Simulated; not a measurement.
Starting geometry of a relaxation of a model of amorphous Hf10Si10O31N6, as a machine-learned potential (CHGNet) left it. It is a model cell: composition and starting density were chosen by hand, and all elements were melted together.

```yaml
crystal:
  lattice:
    - [9.15268, 0.00000, 0.00000]
    - [0.00000, 9.15268, 0.00000]
    - [0.00000, 0.00000, 9.15268]
  atoms:
    - { symbol: Hf, position: [0.34592, 0.68504, 0.39230] }
    - { symbol: Hf, position: [0.86728, 0.08527, 0.93731] }
    - { symbol: Hf, position: [0.25026, 0.19846, 0.81341] }
    - { symbol: Hf, position: [0.95723, 0.41374, 0.18179] }
    - { symbol: Hf, position: [0.08934, 0.39784, 0.51673] }
    - { symbol: Hf, position: [0.79520, 0.79023, 0.38430] }
    - { symbol: Hf, position: [0.42156, 0.27633, 0.47934] }
    - { symbol: Hf, position: [0.61709, 0.53584, 0.25064] }
    - { symbol: Hf, position: [0.49623, 0.97140, 0.26019] }
    - { symbol: Hf, position: [0.29384, 0.67015, 0.03932] }
    - { symbol: Si, position: [0.08312, 0.91560, 0.18486] }
    - { symbol: Si, position: [0.07004, 0.55745, 0.84728] }
    - { symbol: Si, position: [0.76056, 0.17844, 0.42357] }
    - { symbol: Si, position: [0.61891, 0.30455, 0.71900] }
    - { symbol: Si, position: [0.61526, 0.79988, 0.99211] }
    - { symbol: Si, position: [0.80318, 0.56167, 0.66768] }
    - { symbol: Si, position: [0.24143, 0.83744, 0.70693] }
    - { symbol: Si, position: [0.06380, 0.07750, 0.59430] }
    - { symbol: Si, position: [0.50525, 0.63334, 0.75512] }
    - { symbol: Si, position: [0.24922, 0.21848, 0.19973] }
    - { symbol: O, position: [0.46832, 0.48062, 0.43347] }
    - { symbol: O, position: [0.92520, 0.13575, 0.49388] }
    - { symbol: O, position: [0.36750, 0.90435, 0.40875] }
    - { symbol: O, position: [0.44035, 0.27607, 0.74159] }
    - { symbol: O, position: [0.18875, 0.05211, 0.22025] }
    - { symbol: O, position: [0.88600, 0.43654, 0.57201] }
    - { symbol: O, position: [0.92760, 0.25125, 0.05077] }
    - { symbol: O, position: [0.70839, 0.94708, 0.02721] }
    - { symbol: O, position: [0.77674, 0.31093, 0.29977] }
    - { symbol: O, position: [0.69710, 0.01972, 0.35524] }
    - { symbol: O, position: [0.17488, 0.58660, 0.48226] }
    - { symbol: O, position: [0.71980, 0.21885, 0.83420] }
    - { symbol: O, position: [0.02333, 0.11314, 0.76909] }
    - { symbol: O, position: [0.84255, 0.59147, 0.28177] }
    - { symbol: O, position: [0.44949, 0.84587, 0.06351] }
    - { symbol: O, position: [0.38082, 0.72624, 0.64126] }
    - { symbol: O, position: [0.15924, 0.71932, 0.82378] }
    - { symbol: O, position: [0.09219, 0.54163, 0.02610] }
    - { symbol: O, position: [0.89808, 0.58320, 0.81928] }
    - { symbol: O, position: [0.65776, 0.64081, 0.05976] }
    - { symbol: O, position: [0.25493, 0.25047, 0.02255] }
    - { symbol: O, position: [0.11531, 0.90158, 0.59193] }
    - { symbol: O, position: [0.13740, 0.41918, 0.75627] }
    - { symbol: O, position: [0.80623, 0.71801, 0.58370] }
    - { symbol: O, position: [0.01495, 0.93712, 0.02303] }
    - { symbol: O, position: [0.19169, 0.77075, 0.21020] }
    - { symbol: O, position: [0.30062, 0.97922, 0.79502] }
    - { symbol: O, position: [0.96016, 0.89693, 0.30728] }
    - { symbol: O, position: [0.59584, 0.77700, 0.81536] }
    - { symbol: O, position: [0.39032, 0.56513, 0.19437] }
    - { symbol: O, position: [0.40101, 0.56804, 0.88075] }
    - { symbol: N, position: [0.58358, 0.73959, 0.33356] }
    - { symbol: N, position: [0.63286, 0.22711, 0.54779] }
    - { symbol: N, position: [0.42221, 0.19108, 0.27481] }
    - { symbol: N, position: [0.63045, 0.49975, 0.70832] }
    - { symbol: N, position: [0.20526, 0.19892, 0.56898] }
    - { symbol: N, position: [0.13150, 0.33714, 0.29163] }
```

All values below come from PBE, scalar-relativistic without spin-orbit coupling (plane waves to 420 eV, PAW). Sampling: the zone centre alone; Fermi-Dirac width 0.02 eV; no spin polarisation. The cell may change its volume, not its shape.

Neighbours within Hf-Hf 3.34 Å, Hf-Si 2.89 Å, Hf-O 2.68 Å, Hf-N 2.60 Å, Si-Si 2.60 Å, Si-O 1.94 Å, Si-N 2.02 Å, O-O 1.58 Å, O-N 1.64 Å, N-N 1.70 Å count as bonded. Two cations that share two anions don't count as bonded, nor two that share one unless they lie closer than Hf-Hf 3.25 Å, Hf-Si 2.81 Å, Si-Si 2.38 Å.

Q: What does the relaxation do?

A: The energy falls by 4 meV/atom in 12 steps, and the largest force component goes from 0.71 to 0.019 eV/Å. Self-consistency was reached. The volume changes by -0.2 %, to 765.4 Å³ (the energy change holds a step of up to some meV/atom where a fresh plane-wave basis is taken at the new cell). Stress components of up to 5.0 GPa stay. Mean coordination at one set of cut-offs (metal atoms count anions alone where O, N, F or Cl are present): Hf 5.50 to 5.50, Si 4.00 to 4.00, O 2.42 to 2.42, N 3.33 to 3.33.

Q: Which 12 atoms move most, and how (Å, apart from the cell's own change and a common shift)?

A: 
```tsv
atom	dx	dy	dz
O21	-0.09	0.00	0.12
O31	-0.09	0.07	0.06
O50	-0.03	-0.10	0.04
Hf10	-0.01	-0.08	0.05
O40	-0.04	-0.08	-0.03
O44	0.02	0.08	0.02
O28	0.02	-0.06	0.01
O35	0.00	-0.06	0.02
N57	0.00	0.06	-0.01
Si16	0.00	0.06	-0.01
O41	0.06	0.00	0.01
N52	-0.01	-0.05	0.02
```
